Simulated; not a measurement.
Fe3Si (Fm-3m, No. 225; start mp-2199), treated with PBEsol (PAW).

Run with plane-wave cutoff 500 eV, 12×12×12 k mesh, Fermi–Dirac smearing 0.05 eV, spin-polarised start, scalar-relativistic PAW data made under PBE.

Cell (relaxed at this level):

```
Fe3Si
1.0
    0.00000     2.76386     2.76386
    2.76386     0.00000     2.76386
    2.76386     2.76386     0.00000
Fe Si
3 1
Direct
  0.75000   0.75000   0.75000
  0.25000   0.25000   0.25000
  0.50000   0.50000   0.50000
  0.00000   0.00000   0.00000
```

Give the computed magnetic moment (largest site, within a sphere).


- magnetic moment (largest site, within a sphere) = 2.45 μB

The run finds no gap.

Note: the magnetic order was assumed, not searched for or taken from measurement; the relaxation could not lower the start's symmetry, so the cell can be a saddle point above a distorted one.

Moments are spin moments.

The computed numbers hold no vibrational or temperature effects.

A start named mp-… is a Materials Project structure, which can be a computed phase never made.
